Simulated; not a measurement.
A bare TaN wire along [100], square section, 50 atoms a period, stretched and compressed along its axis from its relaxed period of 4.248 Å, atoms relaxed at each length.

Level of theory: PBE (plane waves to 420 eV, PAW). Mesh 1×1×14. No spin polarisation, so a magnetic state wasn't tested. It repeats along c; a and b span vacuum. An idealised model, cut from rocksalt TaN, a metastable phase (the stable bulk form is hexagonal). Only distortions within the start's symmetry and period were free. Values not marked SOC lack spin–orbit coupling. Buckling under compression is shut out by symmetry and the short period. Energies are free energies at a Fermi–Dirac width of 0.05 eV, from the unstrained cell.

| strain (%) | energy (meV a period) | axial force (nN) |
|---|---|---|
| -3.0 | [?] | [?] |
| -1.5 | +255 | -12.89 |
| 0.0 | 0 | -0.01 |
| +1.5 | +240 | +11.92 |
| +3.0 | +928 | +22.40 |
| +6.0 | [?] | [?] |

At -3.0 % the atoms of the cross-section relax into an arrangement off the trend of the smaller strains, which makes both the energy and the size of the force lower than a smooth continuation would give.

Question: Complete the blanks.

Answer: 
- -3.0, energy (meV a period): +883
- -3.0, axial force (nN): -23.01
- +6.0, energy (meV a period): +3416
- +6.0, axial force (nN): +39.24
